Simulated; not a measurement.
Consider ZnS in the wurtzite structure (space group P6_3mc, No. 186; a = 3.782 Å, c = 6.208 Å).

The values are results of PBEsol, spin-orbit coupling left out, not measurements.

One change was made to it. Results:

| quantity | base | after |
|---|---|---|
| volume per atom | 19.23 Å³ | 25.37 Å³ |
| c/a ratio | 1.641 | 1.631 |
| band gap | 2.15 eV | zero |

### Question
Which change produced these results?
A) Zn → Si
B) Zn → Hg
C) S → P
D) Zn → Cd

### Answer
B, Zn → Hg. For comparison, the volume per atom in the other runs: Zn → Si gives 21.61 Å³; Zn → Cd gives 24.71 Å³; S → P gives 18.47 Å³.

With Hg present, leaving out spin-orbit coupling can change the band edges. No phonon test of stability was made. As relaxed here, SiS is a hypothetical phase, not in the database extracts checked. For HgS and ZnP in this form, whether it has been made was not checked. The final runs are not spin-polarised. SiS and ZnP changed shape or symmetry markedly on relaxing and may have left the parent's structure type. This is not the structure that HgS has at room temperature and ambient pressure. A zero or small gap of HgS and SiS can be the functional's error rather than a property of the material.
